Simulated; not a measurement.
The structure below was relaxed with DFT with PBE, PAW potentials and a 420 eV plane-wave cutoff, no spin-orbit coupling, earlier PAW set.

```xyz
1
Lattice="0.0000 2.5981 2.5981 2.5981 0.0000 2.5981 2.5981 2.5981 0.0000" Properties=species:S:1:pos:R:3 pbc="T T T"
I      0.0000     0.0000     0.0000
```

Find the space group and the Wyckoff positions.

Space group Fm-3m (No. 225); a = b = c = 5.196 Å, α = β = γ = 90.00°

| atom | site | symmetry | x | y | z |
|---|---|---|---|---|---|
| I | 4a | m-3m | 0.0000 | 0.0000 | 0.0000 |

Stability against distortions was not tested. All final runs are without spin polarisation. The cell was made from Au by this change: Au → I; the result is a hypothetical phase, not in the database extracts checked.
